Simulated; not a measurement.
Start of a relaxation of (GaP)3/(InP)9 zinc blende (111) superlattice on GaP:

```xyz
24
Lattice="3.8935 0.0000 0.0000 -1.9468 3.3719 0.0000 0.0000 0.0000 42.1178" Properties=species:S:1:pos:R:3 pbc="T T T"
Ga     0.0000     0.0000     0.0000
P      0.0000     0.0000     2.3841
Ga     0.0000     2.2479     3.1788
P      0.0000     2.2479     5.5629
Ga     1.9468     1.1240     6.3576
P      1.9468     1.1240     8.7417
In     0.0000     0.0000     9.6468
P      0.0000     0.0000    12.3619
In     0.0000     2.2479    13.2669
P      0.0000     2.2479    15.9820
In     1.9468     1.1240    16.8871
P      1.9468     1.1240    19.6022
In     0.0000     0.0000    20.5072
P      0.0000     0.0000    23.2223
In     0.0000     2.2479    24.1274
P      0.0000     2.2479    26.8425
In     1.9468     1.1240    27.7475
P      1.9468     1.1240    30.4627
In     0.0000     0.0000    31.3677
P      0.0000     0.0000    34.0828
In     0.0000     2.2479    34.9878
P      0.0000     2.2479    37.7030
In     1.9468     1.1240    38.6080
P      1.9468     1.1240    41.3231
```

Computed with PBE (plane waves to 420 eV, PAW). Scalar-relativistic, without spin–orbit coupling. Its k-point mesh 9×9×1, Fermi–Dirac width 0.01 eV.

Held fixed: cell quantities a, b, angles; free forces relaxed under 0.02 eV/Å.

**Question.** What does it relax into, and how much energy is released?

**Answer.** The energy falls by 1.001 eV, and the end has space group P3m1, which the start had and the run cannot lower.

```xyz
24
Lattice="3.8935 0.0000 0.0000 -1.9468 3.3719 0.0000 0.0000 0.0000 41.9659" Properties=species:S:1:pos:R:3 pbc="T T T"
Ga     0.0000     0.0000    -0.0533
P      0.0000     0.0000     2.3280
Ga     0.0000     2.2479     3.1264
P      0.0000     2.2479     5.5069
Ga     1.9468     1.1240     6.3029
P      1.9468     1.1240     8.6679
In     0.0000     0.0000     9.7207
P      0.0000     0.0000    12.2641
In     0.0000     2.2479    13.3229
P      0.0000     2.2479    15.8672
In     1.9468     1.1240    16.9264
P      1.9468     1.1240    19.4708
In     0.0000     0.0000    20.5300
P      0.0000     0.0000    23.0745
In     0.0000     2.2479    24.1336
P      0.0000     2.2479    26.6781
In     1.9468     1.1240    27.7372
P      1.9468     1.1240    30.2817
In     0.0000     0.0000    31.3408
P      0.0000     0.0000    33.8854
In     0.0000     2.2479    34.9442
P      0.0000     2.2479    37.4888
In     1.9468     1.1240    38.5483
P      1.9468     1.1240    41.1117
```
